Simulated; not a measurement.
**Several settings converged on ScCd (Pm-3m, 2 atoms in the cell)**

```yaml
crystal:
  lattice:
    - [3.54389, 0.00000, 0.00000]
    - [0.00000, 3.54389, 0.00000]
    - [0.00000, 0.00000, 3.54389]
  atoms:
    - { symbol: Sc, position: [0.50000, 0.50000, 0.50000] }
    - { symbol: Cd, position: [0.00000, 0.00000, 0.00000] }
```

Base method: LDA (PW92), default PAW files made with PBE (plane waves).

Base settings: basis.ecutwfc = 420 eV; kpoints.mp_grid.grid = 9 9 9; hamiltonian.xc = lda; hamiltonian.pseudopotentials = {kind: paw} (the program's default PAW files); scf.occupations.method = gaussian; scf.occupations.width = 0.1 eV.

**Zone-centre phonons against the cutoff**

In this ladder: phonons.method = dfpt.

The mesh stays at the base's, so the ladder's end is converged at best in this setting alone.

Frequencies are those of the unrelaxed cell, without the LO-TO term of polar crystals.

Only quantities that move along the ladder and can be compared are tabulated.

| basis.ecutwfc | highest zone-centre frequency (cm⁻¹) |
|---|---|
| 210 eV | 201.9 |
| 250 eV | 142.0 |
| 295 eV | 150.5 |
| 355 eV | 151.1 |
| 420 eV | 151.0 |
| 505 eV | 151.0 |
| 630 eV | 151.0 |

Coarsest basis.ecutwfc that holds the highest zone-centre frequency within 5 cm⁻¹ of the last step, with all finer ones: 295 eV; the step before is off by 9.0 cm⁻¹.

**The force threshold of a relaxation**

On ScCd (P4mm, 2 atoms in the cell): one atom moved by 0.15 angstrom.

In this ladder: relax = atoms.

The mesh stays at the base's, so the ladder's end is converged at best in this setting alone.

Only quantities that move along the ladder and can be compared are tabulated.

| relax.f_tol | free energy less the last step's (meV/atom) | largest force left (eV/Å) | relaxation steps |
|---|---|---|---|
| 0.2 eV/Å | 0.14 | 0.0388 | 2 |
| 0.1 eV/Å | 0.14 | 0.0388 | 3 |
| 0.05 eV/Å | 0.14 | 0.0388 | 3 |
| 0.03 eV/Å | 0.00 | 0.0001 | 3 |
| 0.02 eV/Å | 0.00 | 0.0001 | 3 |
| 0.01 eV/Å | 0.00 | 0.0001 | 3 |
| 0.005 eV/Å | 0.00 | 0.0001 | 4 |
| 0.002 eV/Å | 0.00 | 0.0000 | 4 |
| 0.001 eV/Å | 0.00 | 0.0000 | 4 |

Coarsest relax.f_tol that holds the free energy within 0.05 meV/atom of the last step, with all finer ones: 0.03 eV/Å; the step before is off by 0.14 meV/atom.

Coarsest relax.f_tol that holds the largest force left within 0.005 eV/Å of the last step, with all finer ones: 0.03 eV/Å; the step before is off by 0.039 eV/Å.

On the base run: the starting cell comes from a database of computed structures (which also holds hypothetical and non-ambient phases and stackings), without a prior relaxation at this level. Its lattice was rescaled by up to half a per cent. In the base run, with a pressure of about -6 GPa the cell is away from its equilibrium volume at this level.

Keys are those of the program.
